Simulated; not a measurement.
Take an 8-atom supercell of Si in the diamond structure (space group Fd-3m, No. 227; a = 5.4336 Å) at its relaxed geometry as the base.

The values are results of PBEsol (plane waves to 420 eV, PAW, no SOC), earlier PAW set, not measurements.

One neutral defect a cell, atoms relaxed at fixed cell.

One change was made to it. Results:

```json
[
 {"quantity": "pressure", "base": "0.0 GPa", "after": "0.8 GPa"},
 {"quantity": "largest displacement of a host atom from its site in the perfect cell", "base": "–", "after": "0.11 Å"}
]
```

Q: Name the change that was made.
A. H interstitial (started 2.22 Å from the nearest host atom)
B. Si vacancy, symmetric start
C. Mo on a Si site
D. Si interstitial (started 2.35 Å from the nearest host atom)

A: A, H interstitial (started 2.22 Å from the nearest host atom). For comparison, the pressure in the other runs: Si interstitial (started 2.35 Å from the nearest host atom) gives 6.0 GPa; Si vacancy, symmetric start gives -4.6 GPa; Mo on a Si site gives 2.4 GPa.

The magnetic state is the one reached from the starting moments; the real material's order can differ, and small cells can't hold many antiferromagnetic ones. In so small a cell the defect repeats every few ångströms: this is an ordered compound, not a dilute defect. A case with no gap was solved on a k-mesh chosen for an insulator, which is coarse for it. Defects with a symmetric start kept the site's symmetry and may sit on a saddle; the others started slightly shaken. Starting moments died away, wholly or in part, for H interstitial (started 2.22 Å from the nearest host atom) and Si vacancy; another magnetic solution may exist.

The program is a code for electronic structure.
